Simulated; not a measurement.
Al-slab (√3×√3) on hBN (2×2), started at parallel, shifted by (1/3,2/3) (layers strained to one cell); the local minimum reached from a spacing of 3.1 Å, and another start can end elsewhere

These are PBE+D3(BJ) (plane waves to 420 eV, PAW) values and carry that method's errors. Spin–orbit coupling is left out. Its k-point mesh 9×9×1, Fermi–Dirac width 0.05 eV. A dipole correction is on.

- gap between facing atomic planes = 3.50 Å
- step of the vacuum level across the stack (top less bottom) = +0.47 eV
- in-plane strain of Al-slab against the same thin slab relaxed alone = +5.0 %
- interaction energy of the frozen layers = -18.1 meV/Å²
- interaction energy without the D3 term at this geometry = +2.6 meV/Å²
- work functions of the lower and upper faces = 3.37 and 3.84 eV
- electron and hole barriers of hBN, by shifting the isolated sheet's edges rigidly with the potential inside it = 2.18 and 2.50 eV
- work function of the Al-slab alone, without hBN, frozen as in the stack = 3.87 eV
- electron barrier by the Schottky–Mott rule, from the layers frozen as in the stack = 2.75 eV

```
CELL_PARAMETERS angstrom
      5.01764     0.00000     0.00000
     -2.50882     4.34540     0.00000
      0.00000     0.00000    28.06300
ATOMIC_POSITIONS crystal
  B  0.16663 0.33342 0.31486
  B  0.16679 0.83337 0.31486
  B  0.66667 0.33333 0.31493
  B  0.66658 0.83321 0.31486
  N  0.33335 0.16674 0.31473
  N  0.33333 0.66667 0.31449
  N  0.83326 0.16661 0.31473
  N  0.83339 0.66665 0.31473
  Al 0.33336 0.33270 0.43978
  Al 0.66730 0.00066 0.43978
  Al 0.99934 0.66664 0.43978
  Al 0.66647 0.66668 0.52001
  Al 0.00021 0.33353 0.52001
  Al 0.33332 0.99979 0.52001
  Al 0.66667 0.33333 0.59833
  Al 0.00000 0.00000 0.59834
  Al 0.33333 0.66667 0.59835
  Al 0.33333 0.33333 0.67862
  Al 0.66667 0.00000 0.67862
  Al 0.00000 0.66667 0.67862
```
